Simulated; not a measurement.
## (Ba,Sr)GeO3: Ba$_{3}$SrGe$_{4}$O$_{12}$

A 20-atom model cell of (Ba,Sr)GeO3 started in the perovskite structure (not the form these germanates take at ambient pressure), site fractions Ba 0.750, Sr 0.250, short-range order -0.33 among the nearest mixed sites of the first mixed sublattice (0 is random, a negative value favours unlike neighbours), space group P2 at the end.

Computed with PBE (plane waves to 420 eV, PAW). No spin–orbit coupling; PBE gaps are too small against experiment. Its k-point mesh 4×4×3, Fermi–Dirac width 0.01 eV.

- volume per atom = 12.23 Å³
- Ba–O bonds (within 1.22 times the sum of covalent radii) = 2.796 Å on average, from 2.775 to 2.831 (36)
- Ba–Ge distances (neighbouring cations, not bonded) = 3.416 Å on average, from 3.398 to 3.427 (24)
- Ge–O bonds (within 1.22 times the sum of covalent radii) = 1.970 Å on average, from 1.940 to 2.006 (24)
- O–Sr bonds (within 1.22 times the sum of covalent radii) = 2.756 Å on average, from 2.739 to 2.789 (12)
- PBE gap over the mesh and listed points off it = closed or nearly so

```xyz
20
Lattice="3.9409 3.9425 0.0002 -3.9409 3.9425 0.0000 0.0002 0.0002 7.8739" Properties=species:S:1:pos:R:3 pbc="T T T"
Sr     0.0221     0.0209    -0.0013
Ba     0.0223     0.0213     3.9353
Ba     0.0220     3.9635    -0.0018
Ba     0.0221     3.9638     3.9350
Ge     1.9928     1.9925     1.9483
Ge     1.9928     1.9929     5.9287
Ge    -1.9484     1.9923     1.9418
Ge    -1.9481     1.9928     5.9221
O      1.9940     1.9937     0.0082
O      1.9916     1.9921     3.9224
O     -1.9498     1.9917    -0.0115
O     -1.9474     1.9935     3.9478
O     -1.9729     3.9585     1.9271
O     -1.9731     3.9755     5.9434
O      2.0172     3.9691     1.9285
O      2.0171     3.9525     5.9416
O      0.0165     1.9679     1.9269
O      0.0214     1.9679     5.9434
O      0.0278     5.9602     1.9291
O      0.0227     5.9598     5.9416
```
